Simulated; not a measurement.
```
Nb
1.0
    2.86822     0.00000     0.00000
   -1.43411     2.48395     0.00000
    0.00000     0.00000    36.74843
Nb
14
Direct
  0.00000   0.00000   0.99998
  0.33333   0.66667   0.07140
  0.00000   0.00000   0.14286
  0.33333   0.66667   0.21431
  0.00000   0.00000   0.28574
  0.33333   0.66667   0.35720
  0.66667   0.33333   0.42852
  0.00000   0.00000   0.49998
  0.66667   0.33333   0.57140
  0.00000   0.00000   0.64286
  0.66667   0.33333   0.71431
  0.00000   0.00000   0.78574
  0.66667   0.33333   0.85720
  0.33333   0.66667   0.92852
```

Level of theory: PBE (plane waves to 420 eV, PAW). Scalar-relativistic, without spin–orbit coupling; the runs are not spin-polarised. Its k-point mesh 27×27×3, Fermi–Dirac width 0.1 eV.

**Question.** This stack holds a planar fault. Which, and at what energy?

**Answer.** 2 × I2 fault in 2H of Nb (in a parent form that need not be the stable one), layers hhhhhcchhhhhcc; about -35 mJ/m² each.
